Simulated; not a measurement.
The reference is TiN in the rock salt structure (space group Fm-3m, No. 225; a = 4.233 Å; relaxed with 0.1 eV smearing). Axes: x, y, z lie along the cube axes.

Calculations: plane-wave PAW DFT at the r2SCAN level (unnamed code 500 eV), without spin-orbit coupling.

It is then changed as follows: tensor shear ε_xz = +1.63 % (engineering shear γ = 0.0326), atoms relaxed at fixed cell.

Task: Predict the stress tensor and what it implies for the stiffness.

Result: Stress of the strained cell less that of the base (GPa, compression positive):
```
    0.2     0.0    -5.9
    0.0    -0.1     0.0
   -5.9     0.0     0.2
```

Then −Δσ/γ with γ = 2ε = 0.0326 gives secant stiffness values (nonlinear terms included at this strain): C55 ≈ 180 GPa.

As a check, the harmonic strain energy −½ V₀ Δσ:ε is 5.7 meV/atom; the computed energy rise is 5.7 meV/atom.

No phonon test of stability was made. All final runs are without spin polarisation.
